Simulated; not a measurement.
Cubic perovskite PbTiO3 (cubic high-temperature phase), treated with PBE0 (plane waves, PAW).

Numerical settings: plane-wave cutoff 520 eV, 6×6×6 k mesh, no spin polarisation, scalar-relativistic PAW data made under PBE.

Computed at the level's own relaxed cell.

Hill averages of the elastic tensor: K = 198.7 GPa, G = 106.8 GPa. Volume 12.066 Å³/atom, mean atomic mass 60.613 u.

Problem. Work out the density, the sound velocities of a polycrystal and the elastic Debye temperature at this level.

Solution. ρ = 1.66054 × 60.613/12.066 = 8.342 g/cm³. v_l = √[(K + 4G/3)/ρ] = 6.394 km/s and v_t = √(G/ρ) = 3.578 km/s. The mean follows from 3/v_m³ = 1/v_l³ + 2/v_t³: v_m = 3.983 km/s. Θ_D = (ħ/k_B) v_m (6π²/V)^(1/3) = 76.38 K Å s/km × 3.983 × 1.6994 Å⁻¹ = 517 K, counting all atoms of the cell.

Note: the relaxation could not lower the start's symmetry, so the cell can be a saddle point above a distorted one.
